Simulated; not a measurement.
Base system: FeCo in the CsCl type structure (space group Pm-3m, No. 221; a = 2.8444 Å; ferromagnetic; relaxed with 0.1 eV smearing). Axes: x, y, z lie along the cube axes.

Level of theory: PBE/PAW, no spin-orbit coupling.

Perturbation: the symmetric strain tensor [-0.0069 0.0058 -0.0127; 0.0058 0.0160 0.0037; -0.0127 0.0037 0.0036], atoms relaxed at fixed cell.

Problem. Predict the new stress and energy relative to the base.

Solution. The stress (xx, yy, zz, yz, xz, xy; compression positive) is (-1.0, -3.3, -2.2, -1.1, 3.2, -1.6) GPa; the energy increases by 5.9 meV/atom.

The magnetic state is the one reached from the starting moments; the real material's order can differ, and small cells can't hold many antiferromagnetic ones. Stability against distortions was not tested.
